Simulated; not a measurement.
We consider antifluorite K2O, described by PBEsol-D3(BJ) (plane waves, PAW).

Input file:

Input:
```yaml
crystal:
  lattice:
    - [0.0, 3.105749742, 3.105749742]
    - [3.105749742, 0.0, 3.105749742]
    - [3.105749742, 3.105749742, 0.0]
  atoms:
    - { symbol: K, position: [0.25, 0.25, 0.25] }
    - { symbol: K, position: [0.75, 0.75, 0.75] }
    - { symbol: O, position: [0.0, 0.0, 0.0] }
basis:
  ecutwfc: 520
  ecutrho_ratio: 4
  xc_grid: 2
kpoints:
  mp_grid: { grid: [10, 10, 10] }
  band_path:
    path:
      - [0.0, 0.0, 0.0]
      - [0.05, 0.0, 0.05]
      - [0.1, 0.0, 0.1]
      - [0.15, 0.0, 0.15]
      - [0.2, 0.0, 0.2]
      - [0.25, 0.0, 0.25]
      - [0.3, 0.0, 0.3]
      - [0.35, 0.0, 0.35]
      - [0.4, 0.0, 0.4]
      - [0.45, 0.0, 0.45]
      - [0.5, 0.0, 0.5]
      - [0.5625, 0.125, 0.5625]
      - [0.625, 0.25, 0.625]
      - [0.375, 0.375, 0.75]
      - [0.3375, 0.3375, 0.675]
      - [0.3, 0.3, 0.6]
      - [0.2625, 0.2625, 0.525]
      - [0.225, 0.225, 0.45]
      - [0.1875, 0.1875, 0.375]
      - [0.15, 0.15, 0.3]
      - [0.1125, 0.1125, 0.225]
      - [0.075, 0.075, 0.15]
      - [0.0375, 0.0375, 0.075]
      - [0.0625, 0.0625, 0.0625]
      - [0.125, 0.125, 0.125]
      - [0.1875, 0.1875, 0.1875]
      - [0.25, 0.25, 0.25]
      - [0.3125, 0.3125, 0.3125]
      - [0.375, 0.375, 0.375]
      - [0.4375, 0.4375, 0.4375]
      - [0.5, 0.5, 0.5]
      - [0.5, 0.458333, 0.541667]
      - [0.5, 0.416667, 0.583333]
      - [0.5, 0.375, 0.625]
      - [0.5, 0.333333, 0.666667]
      - [0.5, 0.291667, 0.708333]
      - [0.5, 0.25, 0.75]
      - [0.5, 0.1875, 0.6875]
      - [0.5, 0.125, 0.625]
      - [0.5, 0.0625, 0.5625]
    npoints: 1
hamiltonian:
  xc: pbesol
  dispersion: d3bj
  pseudopotentials: { kind: paw }
scf:
  occupations: { method: fermi_dirac, width: 0.01 }
  convergence: { dr2_threshold: 0.0000000003 }
output:
  forces: true
  stress: true
  eigenvalues: true
  write_bands: true
```

From the output:

```
Crystal: 3 atoms, lattice volume = 59.914 Å³
Basis set: ecut = 520 eV, 1639 PW (Γ), exchange–correlation on 72×72×72 points (8 copies of the dense FFT grid, shifted against one another)
Bands: 16, of which v1, the nominal top of the filled ones, is band 12 counted from 1 (11 counted from 0)
Symmetry: 48 space group operations
Space group: Fm-3m (ITA 225), of the structure as read, at distance tolerance 3.9e-5 Å
k-points: 47 of 1000
Functional: x = pbesol(κ = 0.804, μ = 0.12345679012345678), c = pbesol(β = 0.046)
SCF iter   1: F=—  HF=-3594.280019 eV  |F-HF|=—  |Δ(HF+E_count)|=         —  Δρ=1.10e-2  dr2=7.34e-2
SCF iter   2: F=—  HF=-3594.285408 eV  |F-HF|=—  |Δ(HF+E_count)|=   5.39e-3  Δρ=1.32e-2  dr2=1.02e-1
  ...
SCF iter   7: F=—  HF=-3594.265242 eV  |F-HF|=—  |Δ(HF+E_count)|=   1.46e-6  Δρ=1.27e-6  dr2=1.40e-9
SCF iter   8: F=-3594.265242 eV  HF=-3594.265242 eV  |F-HF|=1.96e-11  |Δ(HF+E_count)|=  6.19e-10  Δρ=2.30e-7  dr2=1.78e-11
SCF 1 converged in 8 iterations: F = -3594.265242 eV  dr2 = 1.78e-11
SCF converged after 8 iterations
Free energy (F): -3594.265242 eV
Internal energy: -3594.265242 eV  (E = F + TS)
E sigma→0 (E₀):  -3594.265242 eV
Fermi energy:    6.688087 eV
--- Forces (eV/Å), atoms counted from 1 ---
  atom   1  K      0.00000000     0.00000000     0.00000000
  atom   2  K      0.00000000     0.00000000     0.00000000
  atom   3  O     -0.00000000     0.00000000     0.00000000
--- Stress (GPa, compression-positive) ---
        0.000077       0.000000       0.000000
        0.000000       0.000077       0.000000
        0.000000      -0.000000       0.000077
  P = ⅓ Tr σ = 0.0001 GPa (0.001 kbar)
```

The PAW data were made under PBE.

Cost on a shared machine: very roughly 5 core-seconds.
